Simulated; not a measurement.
# Worked sum: surface energy of the WC(100) slab, the mean of its two faces

We look at the surface energy of the WC(100) slab, the mean of its two faces. Reaction: 6 WC (rock salt) → cell A.

A: a slab of WC (rock salt, Fm-3m) cut along (100), 12 atoms, oblique cell of 3.10 × 4.38 Å (9.6 Å²), symmetry P4/nmm within 0.02 Å, 11.3 Å thick under 16 Å of vacuum, in-plane vectors held at the crystal's; planes from bottom to top: WC × 6; all atoms within 0.5 Å of the crystal's sites, in a cell too small to show a reconstruction; the host is a cell whose start was taken from, or built on, an entry of a structure database, and that this text hasn't matched to a measured one; spin state with PBE: run without spin.

Setting: static, neutral cells (PAW) whose structures rest at the PBE level. The program runs with its default PAW set. Other levels take these structures. The lattices are those relaxed with PBE, so at other levels the solids can be strained, which adds to the spread. A dispersion term (D3(BJ), or D4 for r2SCAN) was computed beside these levels and is taken off wherever the name lacks it. Spin-orbit coupling is left out.

Total energies of the cells in eV, at zero smearing width. They compare only within one column; the weights balance every element.

| cell | atoms | weight | PBE | PBE+D3(BJ) |
|---|---|---|---|---|
| A: WC(100) slab | 12 | +1 | -63810.10471 | -63814.58935 |
| WC (rock salt) | 2 | −6 | -10635.16849 | -10636.08141 |

PBE: (-63810.10471) − 6 × (-10635.16849) = 0.9062 eV; dividing by 2 × 9.593 Å² and converting at 16.022 J/m² per eV/Å² gives 0.76 J/m².

PBE+D3(BJ): (-63814.58935) − 6 × (-10636.08141) = 1.8991 eV; dividing by 2 × 9.593 Å² and converting at 16.022 J/m² per eV/Å² gives 1.59 J/m².
